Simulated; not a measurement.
## Thickness series in MgSe

The parent structure is MgSe in the rock salt structure (space group Fm-3m, No. 225; a = 5.472 Å). Axes: x, y, z lie along the cube axes.

Free-standing slabs (2 atom(s) a layer) normal to the z axis with 15 Å of vacuum; in-plane cell held at bulk.

Level of theory: r2SCAN (PAW; 500 eV plane waves; spin-orbit coupling left out).

Candidates:
(a) 4 layers
(b) 7 layers
(c) 3 layers
(d) 6 layers
(e) 5 layers

Base values:

- Band gap = 2.48 eV

Order them by band gap, lowest first.

(b) 7 layers (2.45 eV), (e) 5 layers (2.49 eV), (c) 3 layers (2.53 eV), (d) 6 layers (2.55 eV), (a) 4 layers (2.70 eV)

No phonon test of stability was made.
